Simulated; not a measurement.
**Pressure series in Mg3Sb2**

The parent structure is Mg₃Sb₂ (space group P-3m1, No. 164; a = 4.596 Å, c = 7.272 Å).

Cell and atoms are relaxed at each pressure.

All numbers come from PBE, no SOC.

Computed cases, in order: pressure −2 GPa; pressure −1 GPa; 0 GPa (base); pressure 0.3 GPa; pressure 0.7 GPa; pressure 1.5 GPa; pressure 3 GPa; pressure 5 GPa; pressure 7.5 GPa; pressure 10 GPa.

Question: Between which two neighbouring cases does the band gap open or close?

Answer: Between pressure 7.5 GPa (0.05 eV) and pressure 10 GPa (zero). The whole series: pressure −2 GPa: 0.12 eV; pressure −1 GPa: 0.14 eV; 0 GPa (base): 0.15 eV; pressure 0.3 GPa: 0.15 eV; pressure 0.7 GPa: 0.16 eV; pressure 1.5 GPa: 0.17 eV; pressure 3 GPa: 0.18 eV; pressure 5 GPa: 0.13 eV; pressure 7.5 GPa: 0.05 eV; pressure 10 GPa: zero.

With Sb present, leaving out spin-orbit coupling can change the band edges. Load acts through the strain it causes; cell and atoms are relaxed under it. Stability against distortions was not tested. Competing high-pressure phases were not computed. All final runs are without spin polarisation. The zero or small gap of Mg3Sb2 can change with the level of theory.
